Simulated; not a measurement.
Consider Cr in the bcc (W type) structure (space group Im-3m, No. 229; a = 2.8486 Å; not spin-polarised; relaxed with 0.1 eV smearing). Axes: x, y, z lie along the cube axes.

The values are results of PBE (PAW, spin-orbit coupling left out), not measurements.

Base values:

* **Shortest interatomic distance**: 2.467 Å
* **Pressure**: 0.0 GPa
* **Band gap**: zero

It is then changed as follows: a pure shear with ε_yz = ε_zy = -0.0088, atoms relaxed at fixed cell.

Question: Predict the new energy relative to the base.

Answer: The energy increases by 1.1 meV/atom.

Question: Predict the new shortest interatomic distance.

Answer: The shortest interatomic distance falls by 0.0145 Å (2.467 Å → 2.452 Å).

Question: What happens to the pressure?

Answer: The pressure (mean of the normal stresses, compression positive) is nearly the same (0.0 GPa against 0.1 GPa).

Question: Estimate the effect on the band gap.

Answer: The band gap stays zero.

The cells carry an imposed strain or load. No phonon test of stability was made. Starting moments died away, wholly or in part, for the base; another magnetic solution may exist. All final runs are without spin polarisation. Real Cr is antiferromagnetic at low temperature and ambient pressure, an order that this cell doesn't hold.
